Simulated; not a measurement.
**(Si,Ge,C) alloys, diamond start, 32-atom cells**

Cells and atoms relaxed. Order is of the mixed sites (0 random, negative unlike neighbours favoured); cells of high symmetry are ordered arrangements. Sheared cells and those that changed their type are left out. Enthalpies are against end members in the diamond type.

All values below come from PBE (plane waves to 420 eV, PAW). Spin–orbit coupling is left out; PBE gaps are too small against experiment. Each gap is that of one 32-atom arrangement, sampled on a 3×3×3 k-mesh and a few listed points, so gaps near zero are rough and shift with the placing of the atoms.

```
site fractions                   space group  order in the first shell  volume (Å³/atom)  mixing enthalpy (meV a site of the first mixed sublattice)  PBE gap (eV)
-------------------------------  -----------  ------------------------  ----------------  ----------------------------------------------------------  ------------
(1) Si 0.375, Ge 0.438, C 0.188           P1                     -0.01             17.54                                                         331          0.00
(2) Si 0.375, Ge 0.500, C 0.125           P1                      0.00             19.15                                                         210          0.12
(3) Si 0.375, Ge 0.500, C 0.125           P1                     +0.32             19.63                                                         276          0.00
(4) Si 0.375, Ge 0.500, C 0.125           P1                     +0.13             18.93                                                         215           ___
```

One entry is withheld; estimate it from the other rows. The arrangement isn't given in full, so only a rough value can be expected.


- (4) Si 0.375, Ge 0.500, C 0.125, PBE gap (eV): 0.07
